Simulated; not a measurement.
**LaAlO3: tensor shear ε_xz = +2.54 %**

The reference is LaAlO$_{3}$ (space group R-3c, No. 167; a = 5.368 Å, c = 13.110 Å (hexagonal axes)). Axes: x lies along a and z along c of the hexagonal cell.

One thing is altered: tensor shear ε_xz = +2.54 % (engineering shear γ = 0.0508), atoms relaxed at fixed cell.

Computed with Kohn–Sham DFT with the r2SCAN functional, run with PAW and 500 eV plane waves, no SOC. k-mesh 8×8×8 (Γ-centred); smearing 0.05 eV (Fermi–Dirac).

The volume per atom is nearly the same (10.91 Å³ against 10.90 Å³) and the shortest interatomic distance decreases by 0.037 Å, from 1.903 Å to 1.866 Å. The energy goes up by 9.4 meV/atom and the pressure (mean of the normal stresses, compression positive) goes from zero to 4.9 kbar. The band gap decreases by 0.52 eV (4.39 eV → 3.87 eV) and the gap character comes out as indirect, T → Γ. The valley order (the lowest conduction-band minima on the path, energy above the VBM, named in the base's zone) becomes Γ 3.87 eV; F (1/2, 1/2, 0) 4.96 eV; F (0, 1/2, 1/2) 4.97 eV; F (1/2, 0, 1/2) 5.00 eV (base: Γ 4.39 eV) and the stress (xx, yy, zz, yz, xz, xy; compression positive) comes out as (0.22, -0.31, 1.56, 0.00, -5.71, -1.35) GPa.

The cells carry an imposed strain or load. No phonon test of stability was made. Labels are those of the standard path for the cell's own space group.
